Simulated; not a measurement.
Subject: the formation energy of a neutral cluster of four self-interstitials in Si (diamond, Fd-3m). Reaction: 220 Si (diamond) → cell A.

Cell A: a supercell of 216 sites of Si (diamond, Fd-3m) with four extra Si: four neighbouring sites in a row are each shared by two Si, and no site is left vacant; spin state with PBE: run without spin, k-point mesh 1×1×1.
```xyz
220
Lattice="16.4100 0.0000 0.0000 0.0000 16.4100 0.0000 0.0000 0.0000 16.4100" Properties=species:S:1:pos:R:3 pbc="T T T"
Si    16.3955    16.4276    16.3853
Si     1.3406     1.3936     1.3400
Si    16.3156     2.8456     2.5790
Si     1.2372     4.2027     3.9745
Si     2.8059    16.3463     2.5253
Si     4.1449     1.2732     3.9085
Si     2.7110     2.7438    16.3724
Si     4.0791     4.1258     1.3081
Si     1.1695     1.2912     7.0956
Si    16.2921     2.8374     8.2671
Si     1.3664     4.1145     9.5883
Si     2.8206    16.3837     8.2963
Si     4.1507     1.3080     9.7275
Si     4.0942     4.1109     6.9912
Si    16.3965    16.4162    10.9304
Si     1.3445     1.3705    12.3064
Si    16.3881     2.7453    13.6604
Si     1.3497     4.1192    15.0102
Si     2.7236    16.4169    13.6630
Si     4.0943     1.3764    15.0183
Si     2.7254     2.7283    10.9570
Si     4.0911     4.1139    12.2982
Si    16.3963     5.5134    16.3514
Si     1.3398     6.8652     1.3325
Si    16.3930     8.2220     2.7178
Si     1.3470     9.5989     4.0774
Si     2.7167     5.4883     2.6749
Si     4.0023     6.9677     3.9745
Si     2.6916     8.2187    16.3514
Si     4.0166     9.6432     1.2464
Si    16.3724     5.5061     5.4663
Si     1.3458     6.8592     6.8273
Si    16.3887     8.2263     8.1965
Si     1.3597     9.5793     9.5656
Si     2.6904     5.5145     8.2321
Si     4.0903     6.8385     9.5883
Si     2.6989     8.2425     5.4663
Si     4.0573     9.6281     6.8155
Si    16.4008     5.4814    10.9381
Si     1.3528     6.8522    12.3023
Si    16.4028     8.2122    13.6753
Si     1.3397     9.5900    15.0154
Si     2.7234     5.4815    13.6541
Si     4.0857     6.8553    15.0102
Si     2.7235     8.2142    10.9381
Si     4.0909     9.5837    12.2917
Si    16.3981    10.9559    16.4000
Si     1.3538    12.3284     1.3545
Si    16.3677    13.6921     2.6964
Si     1.4531    15.0345     3.9309
Si     2.7221    10.9684     2.7174
Si     4.0700    12.3469     4.0948
Si     2.7232    13.6550    16.3559
Si     4.1735    14.9875     1.2328
Si    16.3926    10.9521     5.4600
Si     1.3043    12.3265     6.8499
Si    16.3229    13.5712     8.3157
Si     1.3275    15.0185     9.5751
Si     2.7019    10.9762     8.1984
Si     4.0866    12.3253     9.5690
Si     2.6679    13.7214     5.4885
Si     4.1056    15.0350     6.8358
Si    16.4101    10.9024    10.9834
Si     1.3562    12.3105    12.3112
Si    16.3938    13.6877    13.6629
Si     1.3544    15.0529    15.0250
Si     2.7227    10.9353    13.6549
Si     4.0926    12.3026    14.9968
Si     2.7191    13.6796    10.9486
Si     4.0907    15.0255    12.3286
Si     5.5010    16.4174    16.3408
Si     6.8423     1.3627     1.3252
Si     5.4530     2.7521     2.6382
Si     6.9318     4.0602     3.9085
Si     8.1957     0.0092     2.7195
Si     9.5502     1.3822     4.0851
Si     8.1976     2.7039    16.3407
Si     9.6274     4.0314     1.2327
Si     5.4386     0.0369     5.4751
Si     6.7858     1.4191     6.8652
Si     5.4930     2.7120     8.4248
Si     6.8970     4.0543     9.7276
Si     8.1825     0.0225     8.2034
Si     9.5713     1.3691     9.5726
Si     8.1681     2.7664     5.4751
Si     9.5800     4.0993     6.8358
Si     5.5168    16.3593    11.0273
Si     6.8590     1.3460    12.3615
Si     5.4612     2.7438    13.6604
Si     6.8286     4.1107    15.0183
Si     8.2299    16.3850    13.6726
Si     9.5770     1.3476    15.0119
Si     8.2557     2.6881    11.0273
Si     9.5895     4.1143    12.3286
Si     5.4612     5.4939    16.3724
Si     6.8114     6.8643     1.3399
Si     5.3594     8.2993     2.5791
Si     6.6748     9.7019     3.9410
Si     8.2687     5.3990     2.5251
Si     9.5805     6.7519     3.9306
Si     8.1873     8.2194    16.3853
Si     9.5453     9.5942     1.3397
Si     6.9135     7.0353     7.0958
Si     5.3674     8.3229     8.2672
Si     6.8274     9.6120     9.5952
Si     8.2313     5.3843     8.2964
Si     9.5965     6.8775     9.5752
Si     9.6713     9.6987     6.9771
Si     5.4767     5.4796    10.9570
Si     6.8345     6.8605    12.3064
Si     5.4597     8.2269    13.6604
Si     6.8243     9.5927    15.0237
Si     8.1981     5.4813    13.6630
Si     9.5621     6.8506    15.0250
Si     8.1987     8.2184    10.9304
Si     9.5608     9.5890    12.2967
Si     5.4609    10.9774    16.3697
Si     6.8205    12.3343     1.3490
Si     5.4636    13.6842     2.7250
Si     6.8228    15.0647     4.0851
Si     8.2034    10.9813     2.6973
Si     9.5559    12.3244     4.1047
Si     8.1946    13.6876    16.4025
Si     9.5608    15.0541     1.3570
Si     5.4342    10.9932     5.4683
Si     6.8344    12.3288     6.8296
Si     5.4696    13.6758     8.2038
Si     6.8359    15.0436     9.5726
Si     8.1793    10.9866     8.2302
Si     9.5699    12.3304     9.5802
Si     8.1869    13.6993     5.4562
Si     9.5488    15.0661     6.8288
Si     5.4544    10.9732    10.9482
Si     6.8292    12.3290    12.3065
Si     5.4656    13.6795    13.6753
Si     6.8573    15.0380    15.0119
Si     8.1953    10.9553    13.6634
Si     9.5542    12.3238    15.0348
Si     8.2035    13.6849    10.9393
Si     9.5699    15.0450    12.2927
Si    10.9273    16.4204    16.4026
Si    12.2806     1.3845     1.3491
Si    10.9308     2.7415     2.7250
Si    12.2679     4.1351     4.0948
Si    13.6337    16.4116     2.6974
Si    14.9129     1.5304     3.9410
Si    13.6376     2.7441    16.3697
Si    14.9718     4.1884     1.2463
Si    10.9156     0.0181     5.4562
Si    12.2861     1.3706     6.8296
Si    10.9392     2.7354     8.2038
Si    12.2897     4.1184     9.5690
Si    13.6283     0.0256     8.2301
Si    15.0030     1.3776     9.5952
Si    13.6216     2.7709     5.4683
Si    14.9869     4.1476     6.8155
Si    10.9300     0.0015    10.9393
Si    12.2859     1.3758    12.3065
Si    10.9355     2.7393    13.6753
Si    12.3124     4.1124    14.9968
Si    13.6597    16.4196    13.6634
Si    15.0223     1.3807    15.0237
Si    13.6418     2.7505    10.9482
Si    15.0312     4.1141    12.2917
Si    10.9600     5.4817    16.3559
Si    12.2867     6.8512     1.3544
Si    10.9229     8.2472     2.6963
Si    12.2930     9.5816     4.0944
Si    13.6465     5.4829     2.7174
Si    15.0161     6.8580     4.0774
Si    13.6591     8.2168    16.4000
Si    15.0242     9.5908     1.3550
Si    10.8934     5.5372     5.4885
Si    12.2884     6.9008     6.8499
Si    11.0438     8.2920     8.3158
Si    12.3864     9.6179     9.6707
Si    13.6388     5.5031     8.1984
Si    15.0357     6.8453     9.5656
Si    13.6629     8.2224     5.4600
Si    15.0217     9.5932     6.8276
Si    10.9354     5.4859    10.9486
Si    12.3045     6.8488    12.3113
Si    10.9273     8.2211    13.6629
Si    12.2910     9.5856    15.0376
Si    13.6797     5.4822    13.6549
Si    15.0250     6.8653    15.0153
Si    13.7126     8.2048    10.9835
Si    15.0479     9.5671    12.3470
Si    10.9248    10.9612    16.3981
Si    12.2890    12.3260     1.3634
Si    10.9236    13.6914     2.7339
Si    12.2905    15.0591     4.1047
Si    13.6580    10.9570     2.7263
Si    15.0333    12.3220     4.0944
Si    13.6538    13.6902    16.3981
Si    15.0208    15.0697     1.3398
Si    10.9423    10.9600     5.4587
Si    12.2915    12.3234     6.8350
Si    10.9187    13.6962     8.1941
Si    12.2846    15.0450     9.5801
Si    13.6632    10.9517     8.2059
Si    14.9971    12.2286     9.6706
Si    13.6548    13.6726     5.4587
Si    14.9162    14.9437     6.9770
Si    10.9385    10.9680    10.9573
Si    12.2859    12.3291    12.3331
Si    10.9204    13.6946    13.6802
Si    12.2911    15.0608    15.0348
Si    13.6639    10.9511    13.6786
Si    15.0294    12.3240    15.0376
Si    13.6470    13.6765    10.9573
Si    15.0259    15.0541    12.2967
Si     0.7038    15.4841     6.5932
Si     0.4583     0.6174     4.7282
Si     3.6126     1.8500     6.6743
Si     2.1636     2.2580     4.8609
Si     6.3550     4.5926     6.6745
Si     5.9472     6.0415     4.8607
Si     9.1306     7.5011     6.5935
Si     7.5879     7.7467     4.7283
```

Reference: Si (diamond, Fd-3m), 216 atoms in the cell, the relaxed perfect crystal repeated, atoms not moved again, k-point mesh 1×1×1 on the run's own vectors.

Computed with an electronic-structure code (plane waves, PAW), the program's default PAW set, cutoff 420 eV, 500 eV for r2SCAN. The structures are at rest with PBE, within the held lattices; other levels are single points on them. Neutral cells; Fermi-Dirac smearing of at most 0.05 eV in the solids, energies taken to zero width. The lattices are those relaxed with PBE, so at other levels the solids can be strained, which adds to the spread. Larger cells are relaxed from a start prepared with the learned potential CHGNet till forces fall under 0.03 eV/Å, which some starts already meet. A dispersion term (D3(BJ), or D4 for r2SCAN) was computed beside these levels and is taken off wherever the name lacks it. The PAW files were made for PBE and serve at the other functionals too. Space groups of crystals are read within 0.01 Å. Static lattices, no vibrational contributions. Cells are local rest points, mostly with their start's symmetry. No correction for cell size. Mesh and cell size may move defect energies by 0.1 eV or more. Cell A has symmetry Cm within 0.02 Å and got no random move, so less symmetric positions, which may lie lower, weren't tried.

Q: Predict the value from PBE.

A: 10.71 eV, for 220 Si (diamond) → cell A.

Q: How does the value move with the functional?

A: 
```json
[
 {"Level": "r2SCAN", "value (eV)": "12.41", "less PBE": "1.70"}
]
```

The levels shown span 1.70 eV, from PBE (10.71) to r2SCAN (12.41).

The program is a quantum-chemistry and plane-wave code.
